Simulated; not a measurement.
Partial pair distribution functions of a relaxed model of amorphous Hf₃₂O₆₄, broadened by 0.06 Å; density 8.52 g/cm³. Level of theory: PBE, scalar-relativistic without spin-orbit coupling (plane waves to 420 eV, PAW).

The cell was made by melting and quenching with the CHGNet potential and then relaxed with DFT. O atoms were pushed apart under 1.9 Å during the dynamics, to hinder bonds among them. The hot cell started wider than the set density and was brought back towards it in steps. It is the lowest in DFT energy of 4 quenches. It is a model cell: composition and starting density were chosen by hand, and all elements were melted together. No dispersion term was used. Its density started from a set value of 8.50 and ended at 8.52 g/cm³. The simulated quench (nominally 240 K/ps over its main leg) is rapid and tends to freeze in more defects than a deposited or slowly cooled glass has. Values belong to this one cell and scatter from quench to quench. Volume and shape were free in the relaxation.

```json
[
 {"r (Å)": "1.75", "g Hf-O": "0.01", "g Hf-Hf": "0.00", "g O-O": "0.00"},
 {"r (Å)": "1.85", "g Hf-O": "0.49", "g Hf-Hf": "0.00", "g O-O": "0.00"},
 {"r (Å)": "1.95", "g Hf-O": "3.20", "g Hf-Hf": "0.00", "g O-O": "0.00"},
 {"r (Å)": "2.05", "g Hf-O": "7.17", "g Hf-Hf": "0.00", "g O-O": "0.00"},
 {"r (Å)": "2.15", "g Hf-O": "6.76", "g Hf-Hf": "0.00", "g O-O": "0.00"},
 {"r (Å)": "2.25", "g Hf-O": "2.79", "g Hf-Hf": "0.00", "g O-O": "0.00"},
 {"r (Å)": "2.35", "g Hf-O": "0.93", "g Hf-Hf": "0.00", "g O-O": "0.11"},
 {"r (Å)": "2.45", "g Hf-O": "0.40", "g Hf-Hf": "0.00", "g O-O": "0.58"},
 {"r (Å)": "2.55", "g Hf-O": "0.20", "g Hf-Hf": "0.00", "g O-O": "1.64"},
 {"r (Å)": "2.65", "g Hf-O": "0.09", "g Hf-Hf": "0.00", "g O-O": "2.37"},
 {"r (Å)": "2.75", "g Hf-O": "0.04", "g Hf-Hf": "0.00", "g O-O": "2.01"},
 {"r (Å)": "2.85", "g Hf-O": "0.05", "g Hf-Hf": "0.00", "g O-O": "1.88"},
 {"r (Å)": "2.95", "g Hf-O": "0.12", "g Hf-Hf": "0.00", "g O-O": "1.92"},
 {"r (Å)": "3.05", "g Hf-O": "0.16", "g Hf-Hf": "0.21", "g O-O": "1.96"},
 {"r (Å)": "3.15", "g Hf-O": "0.29", "g Hf-Hf": "1.66", "g O-O": "1.77"},
 {"r (Å)": "3.25", "g Hf-O": "0.33", "g Hf-Hf": "3.13", "g O-O": "1.41"},
 {"r (Å)": "3.35", "g Hf-O": "0.26", "g Hf-Hf": "3.07", "g O-O": "1.11"},
 {"r (Å)": "3.45", "g Hf-O": "0.24", "g Hf-Hf": "2.45", "g O-O": "1.09"},
 {"r (Å)": "3.55", "g Hf-O": "0.39", "g Hf-Hf": "1.50", "g O-O": "0.90"},
 {"r (Å)": "3.65", "g Hf-O": "0.60", "g Hf-Hf": "1.35", "g O-O": "0.80"},
 {"r (Å)": "3.75", "g Hf-O": "0.79", "g Hf-Hf": "1.67", "g O-O": "0.75"},
 {"r (Å)": "3.85", "g Hf-O": "1.01", "g Hf-Hf": "2.11", "g O-O": "0.77"},
 {"r (Å)": "3.95", "g Hf-O": "1.14", "g Hf-Hf": "2.15", "g O-O": "0.84"},
 {"r (Å)": "4.05", "g Hf-O": "1.31", "g Hf-Hf": "1.42", "g O-O": "0.99"},
 {"r (Å)": "4.15", "g Hf-O": "1.40", "g Hf-Hf": "0.82", "g O-O": "1.13"},
 {"r (Å)": "4.25", "g Hf-O": "1.50", "g Hf-Hf": "0.45", "g O-O": "0.88"},
 {"r (Å)": "4.35", "g Hf-O": "1.56", "g Hf-Hf": "0.21", "g O-O": "0.58"},
 {"r (Å)": "4.45", "g Hf-O": "1.46", "g Hf-Hf": "0.40", "g O-O": "0.48"},
 {"r (Å)": "4.55", "g Hf-O": "1.62", "g Hf-Hf": "0.45", "g O-O": "0.48"},
 {"r (Å)": "4.65", "g Hf-O": "1.61", "g Hf-Hf": "0.54", "g O-O": "0.54"},
 {"r (Å)": "4.75", "g Hf-O": "1.50", "g Hf-Hf": "0.84", "g O-O": "0.67"},
 {"r (Å)": "4.85", "g Hf-O": "1.32", "g Hf-Hf": "0.62", "g O-O": "0.78"},
 {"r (Å)": "4.95", "g Hf-O": "1.29", "g Hf-Hf": "0.62", "g O-O": "0.67"},
 {"r (Å)": "5.05", "g Hf-O": "0.99", "g Hf-Hf": "0.78", "g O-O": "0.89"},
 {"r (Å)": "5.15", "g Hf-O": "0.92", "g Hf-Hf": "0.95", "g O-O": "1.29"},
 {"r (Å)": "5.25", "g Hf-O": "0.89", "g Hf-Hf": "0.72", "g O-O": "1.33"},
 {"r (Å)": "5.35", "g Hf-O": "0.82", "g Hf-Hf": "0.73", "g O-O": "1.33"}
]
```

Within 2.68 Å each Hf has 6.06 O neighbours on average.
